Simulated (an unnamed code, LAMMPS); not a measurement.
## Random Si-Ge alloy, 5x5x5 cubic cells, lattice parameter by Vegard's rule

Cell 28.42 × 28.42 × 28.42 Å, Si264Ge736, 1000 atoms. Prepared with Tersoff's 1989 multicomponent potential (SiCGe.tersoff) (LAMMPS): minimisation in this fixed cell, which is stretched for that potential (pressure -3.4 GPa). The cell stays fixed under DFT too.

That structure was relaxed on with the unnamed code with PBE, support functions at accuracy medium on the grid of 370 eV. Basis: localised support functions (accuracy medium) on a full density matrix. k-points: zone centre alone; occupations: Fermi-Dirac, 0.020 eV; spin polarisation not allowed. Spin-orbit coupling is left out.

Question: What does DFT change in the classical structure?

Answer: The energy falls by 0.6 meV an atom over 3 steps; atoms move by 0.017 Å root mean square, 0.04 Å at most.
| quantity | classical minimum | after DFT steps |
|---|---|---|
| 4-fold atoms (%) | 100.0 | 100.0 |
| spread of bond angles (°) | 0.8 | 1.1 |
